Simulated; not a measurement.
## KNbO₃ in the cubic perovskite structure (space group Pm-3m, No. 221)

```yaml
crystal:
  lattice:
    - [3.98670, 0.00000, 0.00000]
    - [0.00000, 3.98670, 0.00000]
    - [0.00000, 0.00000, 3.98670]
  atoms:
    - { symbol: K, position: [0.00000, 0.00000, 0.00000] }
    - { symbol: Nb, position: [0.50000, 0.50000, 0.50000] }
    - { symbol: O, position: [0.00000, 0.50000, 0.50000] }
    - { symbol: O, position: [0.50000, 0.50000, 0.00000] }
    - { symbol: O, position: [0.50000, 0.00000, 0.50000] }
```

Computed with PBEsol, no SOC, earlier PAW set. Γ-centred 8×8×8 mesh, Fermi–Dirac width 0.05 eV.

```yaml
volume_per_atom: 12.67 Å³
density: 4.72 g/cm³
band_gap: 1.53 eV, indirect, R → Γ
Lowest conduction-band minima above the VBM: Γ 1.53 eV
total_energy: -1539.868 eV/atom (σ→0; compares only within this code and set-up)
```

Whether these cells are dynamically stable was not tested. Many cubic perovskites are stable only at high temperature; tilts and polar distortions were not tested. This is not the structure that KNbO3 has at room temperature and ambient pressure.
